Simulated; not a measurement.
The parent structure is AlN in the wurtzite structure (space group P6_3mc, No. 186; a = 3.1302 Å, c = 5.0180 Å). Axes: x lies along a and z along c of the hexagonal cell.

All numbers come from PBE (PAW; 420 eV plane waves; no SOC).

Modification: a pure shear with ε_xz = ε_zx = 0.0100, atoms relaxed at fixed cell.

Problem. Predict the stress tensor and what it implies for the stiffness.

Solution. Stress of the strained cell less that of the base (GPa, compression positive):
```
  -0.05    0.00   -2.23
   0.00    0.01    0.00
  -2.23    0.00    0.06
```

Then −Δσ/γ with γ = 2ε = 0.0200 gives relaxed-ion elastic constants: C55 ≈ 111 GPa.

No phonon test of stability was made.
